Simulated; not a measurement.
Consider a (001) superlattice of 6 double layers of MgSe and 6 of HgS (both in the zinc blende type), in-plane lattice that of MgSe; the last plane of HgS is replaced by that of MgSe, so both interfaces are alike; the cell holds Mg6Se7Hg6S5 (MgSe and HgS held in this type, which need not be the stable form).

These are PBE (plane waves to 420 eV, PAW) values and carry that method's errors. Scalar-relativistic, without spin–orbit coupling; with elements this heavy it can move edges by tenths of an eV. Its k-point mesh 7×7×1, Fermi–Dirac width 0.01 eV.

Question: Predict its period and gap.

Answer: 
- period: 36.23 Å
- in-plane lattice vector: 4.239 Å
- PBE gap of the superlattice over the mesh and listed points off it: 0.19 eV
